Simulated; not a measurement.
A (0001) superlattice of 9 layers of MgO and 11 of ZnO (both in the wurtzite type), in-plane lattice that of GaN; the cell holds Mg9O20Zn11 (MgO held in this type, which need not be the stable form). The layers are 23.8 Å (MgO) and 29.6 Å (ZnO) thick, and the averaged potential energy of an electron has a slope of +2.7 MV/cm × e in MgO.

Computed with PBE (plane waves to 420 eV, PAW). No spin–orbit coupling. Its k-point mesh 9×9×1, Fermi–Dirac width 0.01 eV.

### Question
What slope does periodicity ask of ZnO, and what drop builds up across MgO?

### Answer
The potential must return over a period, so the slope in ZnO is −(+2.7) × 23.8 / 29.6 = -2.2 MV/cm × e if the steps at the two interfaces cancel; the supercell shows -2.0. The drop across MgO is 0.65 eV.
